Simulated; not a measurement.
Consider a (111) superlattice of 5 double layers of GaSb and 4 of InAs (both in the zinc blende type), in-plane lattice that of GaSb; the cell holds Ga5Sb5In4As4. Slopes are taken along the normal that points from each cation to the anion bonded straight above it.

Calculation: PBE (plane waves to 420 eV, PAW). No spin–orbit coupling; with elements this heavy it can move edges by tenths of an eV. Its k-point mesh 9×9×1, Fermi–Dirac width 0.01 eV.

### Question
Predict its period and gap.

### Answer
```
Property                                                                                 Value
-----------------------------------------------------------------------  ---------------------
period                                                                                 32.25 Å
in-plane lattice vector                                                                4.395 Å
strain of bulk InAs held on this lattice, in plane and along the normal  +0.46 %, then -0.29 %
PBE gap of the superlattice over the mesh and listed points off it               under 0.05 eV
slope of the mean potential energy in GaSb                                      -0.7 MV/cm × e
slope of the mean potential energy in InAs                                      +1.6 MV/cm × e
```
